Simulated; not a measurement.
Take TlBr in the CsCl type structure (space group Pm-3m, No. 221; a = 4.053 Å) as the base. Axes: x, y, z lie along the cube axes.

All numbers come from PBE/PAW, no SOC.

Strains are applied to the cell and any free atomic positions relax.

One change was made to it. Results:

The band gap shrinks by 0.07 eV to 1.92 eV; the energy goes up by 0.4 meV/atom.

Which change produced these results?
A) uniaxial strain ε_zz = −2.50 %
B) uniaxial strain ε_zz = +2.00 %
C) uniaxial strain ε_zz = −1.00 %
D) uniaxial strain ε_zz = −3.00 %
E) uniaxial strain ε_zz = +0.50 %

C, uniaxial strain ε_zz = −1.00 %. For comparison, the band gap in the other runs: uniaxial strain ε_zz = −3.00 % gives 1.78 eV; uniaxial strain ε_zz = −2.50 % gives 1.81 eV; uniaxial strain ε_zz = +0.50 % gives 1.99 eV; uniaxial strain ε_zz = +2.00 % gives 1.97 eV.

With Tl present, leaving out spin-orbit coupling can change the band edges. Whether these cells are dynamically stable was not tested.
